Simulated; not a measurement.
Cell of (ZnO)6/(CdO)6 wurtzite (0001) superlattice on ZnO +1.0% (CdO held in this type, which need not be the stable form), with its geometry taken from a PBE run:

```xyz
24
Lattice="3.3123 0.0000 0.0000 -1.6561 2.8685 0.0000 0.0000 0.0000 35.1140" Properties=species:S:1:pos:R:3 pbc="T T T"
Zn     0.0000     1.9123     0.0856
O      0.0000     1.9123     2.0712
Zn     1.6561     0.9562     2.7210
O      1.6561     0.9562     4.7074
Zn     0.0000     1.9123     5.3566
O      0.0000     1.9123     7.3435
Zn     1.6561     0.9562     7.9923
O      1.6561     0.9562     9.9790
Zn     0.0000     1.9123    10.6295
O      0.0000     1.9123    12.6140
Zn     1.6561     0.9562    13.2720
O      1.6561     0.9562    15.2266
Cd     0.0000     1.9123    16.2669
O      0.0000     1.9123    18.4287
Cd     1.6561     0.9562    19.4837
O      1.6561     0.9562    21.6415
Cd     0.0000     1.9123    22.6968
O      0.0000     1.9123    24.8560
Cd     1.6561     0.9562    25.9085
O      1.6561     0.9562    28.0720
Cd     0.0000     1.9123    29.1185
O      0.0000     1.9123    31.2916
Cd     1.6561     0.9562    32.3291
O      1.6561     0.9562    34.5467
```

Computed with PBE with spin-orbit coupling (plane waves to 420 eV, PAW).  Its k-point mesh 12×12×1, Fermi–Dirac width 0.01 eV.

Task: Give the plane-averaged electrostatic potential energy of an electron along the normal (the smooth PAW potential), about its mean over the cell.

Result: (z (Å), V (eV)): (0.000, -5.94); (0.585, -0.77); (1.170, 5.50); (1.756, 0.61); (2.341, -6.81); (2.926, -3.64); (3.511, 3.42); (4.097, 5.00); (4.682, -4.18); (5.267, -5.57); (5.999, 1.59); (6.584, 6.09); (7.169, -1.48); (7.754, -6.30); (8.340, -1.93); (8.925, 5.36); (9.510, 3.54); (10.095, -5.41); (10.681, -4.00); (11.266, 1.92); (11.851, 6.52); (12.436, -0.91); (13.021, -5.82); (13.607, -1.59); (14.192, 5.93); (14.777, 4.60); (15.362, -1.47); (15.948, -2.57); (16.533, -2.97); (17.118, 3.10); (17.850, 6.06); (18.435, -0.46); (19.020, -2.42); (19.605, -3.72); (20.191, 1.06); (20.776, 6.68); (21.361, 2.30); (21.946, -2.35); (22.531, -3.56); (23.117, -2.16); (23.702, 4.68); (24.287, 5.67); (24.872, -0.83); (25.458, -2.72); (26.043, -3.97); (26.628, 0.92); (27.213, 6.40); (27.799, 1.85); (28.384, -2.83); (28.969, -3.98); (29.701, -0.94); (30.286, 5.55); (30.871, 3.39); (31.456, -2.55); (32.042, -3.62); (32.627, -3.74); (33.212, 2.36); (33.797, 5.63); (34.382, -2.21); (34.968, -6.87)
